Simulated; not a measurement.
## Point defect V_Ti+V_Ti in hcp Ti

The numbers are results of PBE, PAW (plane waves to 420 eV), not measurements. Details: 48-site cell; 4×4×4 shifted k-points; start: the Ti site; Ti 2.88 Å away; no Hubbard U; finite-size errors of tenths of an eV; the relaxation kept the symmetry of the starting site; relaxed from one start, so a lower configuration may exist; flagged in the runs: a host that isn't quite at rest in this cell.

Neighbours after relaxation, in Å: of the emptied site: Ti 2.83, Ti 2.83, Ti 2.83, Ti 2.83, Ti 2.85, Ti 2.85, Ti 2.93, Ti 2.93 (the shell may go on); of the emptied site: Ti 2.83, Ti 2.83, Ti 2.83, Ti 2.84, Ti 2.85, Ti 2.85, Ti 2.93, Ti 2.93 (the shell may go on).

Formation energies E_f are those of the neutral cell. Chemical conditions: host crystal and elements as references (Δμ(Ti) = 0.00 eV; only phases computed here count, gases as isolated molecules at 0 K). Reference phases: Ti: hcp Ti.

The name describes the start; the neighbours show where the atoms ended.

```json
[
 {"charge": "0", "moment (μB)": "not spin-polarised", "largest move off a lattice site (Å)": "0.11", "E_f, host crystal and elements as references (eV)": "4.01"}
]
```

Flagged in the runs: a host that isn't quite at rest in this cell.

All states together cost about 18 core-minutes (a rough figure).
